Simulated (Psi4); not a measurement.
Psi4 1.11, WB97X/def2-svp: In(OH)3(OH2) (O.[OH][In]([OH])[OH]), 10 atoms. The geometry is a generated start, not checked to be a minimum at this level.

* **task**: energy
* **method**: wb97x
* **basis**: def2-svp
* **memory**: 3 GB
* **maxiter**: 100
* **keys of the molecule block**: symmetry c1
* **scf_type**: df (default)
* **guess**: auto, which took SAD (default)
* **e_convergence**: 1e-06 (default)
* **d_convergence**: 1e-06 (default)
* **dft_radial_points**: 75 (default)
* **dft_spherical_points**: 302 (default)
* **effective core potentials**: those of the basis set, past Kr
* **basis functions**: 107
* **grid points**: 216546

```xyz
10

In     0.3901    -0.2354    -0.2208
O      1.2649     1.4641    -0.5589
H      2.2030     1.3779    -0.4022
O      1.4723    -1.6744     0.4990
H      0.9171    -2.3995     0.7773
O     -1.2950    -0.6714    -1.1248
H     -1.1758    -0.9518    -2.0270
O     -1.0725     0.8077     1.2763
H     -1.8419     0.5620     0.7448
H     -0.8623     1.7208     1.0364
```

With the defaults (damping_percentage = 0, diis = true, scf_initial_accelerator = adiis, level_shift = 0, level_shift_cutoff = 0.01, diis_max_vecs = 10, soscf = false, soscf_start_convergence = 0.01, diis_start = 1) it converges in 9 SCF iterations. One run each on 2 threads, with these changes:
- level_shift = 0.5, level_shift_cutoff = 0.001
- diis_max_vecs = 3
- soscf = true, soscf_start_convergence = 0.1
- damping_percentage = 60
- diis_start = 4
- diis_max_vecs = 20
- damping_percentage = 60, diis = false, scf_initial_accelerator = none
- level_shift = 0.1, level_shift_cutoff = 0.001
- diis_max_vecs = 6

Problem. Which of these changes keep the SCF from converging, or lead it to another solution?

Solution. No convergence: damping_percentage = 60; damping_percentage = 60, diis = false, scf_initial_accelerator = none (the run ends without SCF convergence in 100 iterations). The rest reach the solution of the defaults.

```tsv
setting	SCF iterations	JK calls	end
soscf = true, soscf_start_convergence = 0.1	6	22	same solution
the defaults	9	10	same solution
level_shift = 0.1, level_shift_cutoff = 0.001	9	10	same solution
diis_max_vecs = 20	9	10	same solution
level_shift = 0.5, level_shift_cutoff = 0.001	10	11	same solution
diis_max_vecs = 6	10	11	same solution
diis_max_vecs = 3	12	13	same solution
diis_start = 4	12	13	same solution
damping_percentage = 60	100	101	no convergence
damping_percentage = 60, diis = false, scf_initial_accelerator = none	100	101	no convergence
```

An SOSCF iteration holds several JK calls; a Hückel guess adds calls on atoms.
